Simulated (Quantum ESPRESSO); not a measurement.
Input and output of a self-consistent single point for CdTe (R3m, 2 atoms in the cell) (Quantum ESPRESSO).

Method of the run: PBE, GBRV 1.5 ultrasoft (PBE) pseudopotentials (plane waves; Quantum ESPRESSO).

The change in words: lattice scaled by 0.98; ecutwfc: 40 Ry → 22 Ry; ecutrho: 200 Ry → 110 Ry. Reference geometry:
```xyz
2
Lattice="2.2979 -1.3267 3.7525 0.0000 2.6534 3.7525 -2.2979 -1.3267 3.7525" Properties=species:S:1:pos:R:3 pbc="T T T"
Cd     0.0000     0.0000     0.0500
Te     0.0000     0.0000     2.8143
```

Reference input (self-consistent single point, DFT, PBE, plane waves, GBRV 1.5 ultrasoft (PBE) pseudopotentials): ecutwfc = 40 Ry; ecutrho = 200 Ry; occupations = smearing; smearing = fermi-dirac; degauss = 0.0036749 Ry; potentials = {Cd: cd_pbe_v1.uspp.F.UPF, Te: te_pbe_v1.uspp.F.UPF}; K_POINTS = automatic 3 3 3 0 0 0; conv_thr = 1e-10 Ry; mixing_beta = 0.5. This run's input differs from it in these lines:

```diff
@@ -10,3 +10,3 @@
     ibrav = 5,
-    celldm(1) = 8.684799729,
+    celldm(1) = 8.511104804,
     celldm(4) = 0.50000000000,
@@ -14,4 +14,4 @@
     ntyp = 2,
-    ecutwfc = 40,
-    ecutrho = 200,
+    ecutwfc = 22,
+    ecutrho = 110,
     occupations = 'smearing',
```

Output, abridged:

```
     Self-consistent Calculation

     iteration #  1     ecut=    22.00 Ry     beta= 0.50

     Threshold (ethr) on eigenvalues was too large:
     Diagonalizing with lowered threshold

     negative rho (up, down):  2.087E-02 0.000E+00

     total energy              =    -141.17522418 Ry
     estimated scf accuracy    <       0.09557647 Ry

     iteration #  2     ecut=    22.00 Ry     beta= 0.50

     negative rho (up, down):  2.114E-02 0.000E+00

     total energy              =    -141.20280551 Ry
     estimated scf accuracy    <       0.00588460 Ry

     iteration #  3     ecut=    22.00 Ry     beta= 0.50

     negative rho (up, down):  2.130E-02 0.000E+00

     total energy              =    -141.20358338 Ry
     estimated scf accuracy    <       0.00079390 Ry

   [... 4 blocks of this kind left out ...]

     iteration #  8     ecut=    22.00 Ry     beta= 0.50

     negative rho (up, down):  2.136E-02 0.000E+00

     total energy              =    -141.20373938 Ry
     estimated scf accuracy    <          5.9E-10 Ry

     iteration #  9     ecut=    22.00 Ry     beta= 0.50

     negative rho (up, down):  2.136E-02 0.000E+00
     End of self-consistent calculation

     the Fermi energy is     6.3677 ev

!    total energy              =    -141.20373940 Ry
     estimated scf accuracy    <          5.9E-11 Ry
     smearing contrib. (-TS)   =      -0.00000123 Ry
     internal energy E=F+TS    =    -141.20373816 Ry

     convergence has been achieved in   9 iterations

     negative rho (up, down):  2.136E-02 0.000E+00

     Forces acting on atoms (cartesian axes, Ry/au):

     atom    1 type  1   force =     0.00000000    0.00000000   -0.01219436
     atom    2 type  2   force =     0.00000000    0.00000000    0.01219436

     Total force =     0.017245     Total SCF correction =     0.000011

     negative rho (up, down):  2.136E-02 0.000E+00
          total   stress  (Ry/bohr**3)                   (kbar)     P=      -88.56
  -0.00064695   0.00000000  -0.00000000          -95.17        0.00       -0.00
   0.00000000  -0.00064695  -0.00000000            0.00      -95.17       -0.00
  -0.00000000  -0.00000000  -0.00051208           -0.00       -0.00      -75.33

   JOB DONE.
```

The run converged in 9 iterations. Against the reference run the free energy rises by 446 meV/atom, the pressure goes from 3.17 to -8.86 GPa, the largest force goes from 0.262 to 0.314 eV/Å and the gap on the mesh goes from 0.678 to 0.878 eV.

The starting zinc-blende cell has typed, rounded lattice constants, without a prior relaxation at this level. Its lattice was rescaled by up to half a per cent. One atom was moved a little off its site on purpose. For this run, on top of that: lattice scaled by 0.98. Spin-orbit coupling is off. At the lowered cutoff both the total energy and the pressure carry the error of an incomplete plane-wave basis: most of the energy rise comes from the cutoff, not from the compression, and so does the negative pressure of a compressed cell.
